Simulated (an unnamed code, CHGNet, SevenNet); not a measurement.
**ZnSnP₂ (model structure, started from the chalcopyrite type, I-42d, No. 122, 8 atoms in the cell): properties by level of theory**

| level (code) | lattice constant a (Å) | c axis length (Å) |
|---|---|---|
| CHGNet 0.3.0 | … | … |
| SevenNet-l3i5 | 5.704 | 11.456 |
| PBE (unnamed code) | 5.702 | … |
| PBEsol (unnamed code) | 5.621 | 11.283 |
| r²SCAN (unnamed code) | 5.651 | … |

What belongs in the gaps?


- CHGNet 0.3.0, lattice constant a (Å): 5.679
- CHGNet 0.3.0, c axis length (Å): 11.515
- PBE (unnamed code), c axis length (Å): 11.436
- r²SCAN (unnamed code), c axis length (Å): 11.327

The unnamed code's density-functional and Hartree–Fock values are scalar-relativistic unless marked +SOC, with PAW data made under PBE.

Static lattice: no zero-point or thermal effects.

A model structure was made by putting elements into a prototype or built by hand; it is no filed structure, need not be a known phase, and can be a saddle point held by its symmetry.
